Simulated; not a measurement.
Base system: AlP in the zinc blende structure (space group F-43m, No. 216; a = 5.5078 Å). Axes: x, y, z lie along the cube axes.

The values are results of PBE (PAW, no SOC), not measurements.

For the base:

- Smallest direct gap: 3.09 eV

The change: tensor shear ε_yz = −0.69 % (engineering shear γ = -0.0138), atoms relaxed at fixed cell.

Q: What does the calculation give for the stress and smallest direct gap after the change?

A: The stress (xx, yy, zz, yz, xz, xy; compression positive) amounts to (-0.01, 0.00, 0.00, 0.84, 0.00, 0.00) GPa; the smallest direct gap shrinks by 0.07 eV to 3.02 eV.

The cells carry an imposed strain or load. Stability against distortions was not tested.
